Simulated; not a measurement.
BN: pressure 30 GPa

The reference is BN in the h-BN type structure (space group P6_3/mmc, No. 194; a = 2.500 Å, c = 6.525 Å; layered, stacked along the Cartesian z axis).

Now apply this change: a hydrostatic pressure of 30 GPa.

The values are results of an electronic-structure code, r2SCAN+rVV10, PAW, cutoff 500 eV, without spin-orbit coupling, earlier PAW set, not measurements. Γ-centred 15×15×5 mesh, Fermi–Dirac width 0.05 eV.

The volume per atom shrinks by 2.15 Å³ to 6.68 Å³ and the density grows by 0.75 g/cm³, from 2.33 g/cm³ to 3.08 g/cm³. The lattice parameter a falls by 4.4 pm to 245.6 pm and the c/a ratio falls by 0.527 to 2.083. The shortest interatomic distance decreases by 2.5 pm (144.3 pm → 141.8 pm) and the band gap falls by 0.21 eV (4.74 eV → 4.53 eV). The gap character changes from indirect, k = (0.267, 1/3, 0) in the run's primitive reciprocal basis → M to indirect, K–Γ (30 % along) → L–M (29 % along) and the smallest direct gap drops by 0.145 eV, from 5.18 eV to 5.03 eV. The width of the top valence band increases by 0.395 eV to 3.72 eV and the electron mass (principal values) amounts to 0.32, 0.37, 2.1 mₑ (off the special points).

Final structure:

```
BN
1.0
    2.45597     0.00000     0.00000
   -1.22799     2.12694     0.00000
    0.00000     0.00000     5.11651
B N
2 2
Cartesian
  0.00000   1.41796   1.27913
  1.22799   0.70898   3.83738
  0.00000   1.41796   3.83738
  1.22799   0.70898   1.27913
```

Cost of the whole job for the changed cell (relaxation, final SCF and bands): around 60 core-seconds (rough).

From pressure 30 GPa on, the axis ratios lie over 15 % from the base's, so the cell there is far from its starting form. Load acts through the strain it causes; cell and atoms are relaxed under it. Masses are band curvatures over ±0.01 Å⁻¹ around the edge. Whether these cells are dynamically stable was not tested. No other phases were tried under pressure.
